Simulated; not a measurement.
Consider a (10-10) superlattice of 4 layers of InP and 4 of InAs (both in the wurtzite type), in-plane lattice that of InP; the cell holds In16P8As8 (InP and InAs held in this type, which need not be the stable form).

The numbers are results of PBE (plane waves to 420 eV, PAW), not measurements. Scalar-relativistic, without spin–orbit coupling; PBE gaps are too small against experiment. Its k-point mesh 7×5×1, Fermi–Dirac width 0.01 eV.

Q: Predict its period and gap.

A: 
* **period**: 30.12 Å
* **in-plane lattice vector**: 4.208 Å
* **strain of bulk InAs held on this lattice, in plane and along the normal**: -3.66 and -3.77 %, then +2.88 %
* **PBE gap of the superlattice over the mesh and listed points off it**: under 0.05 eV
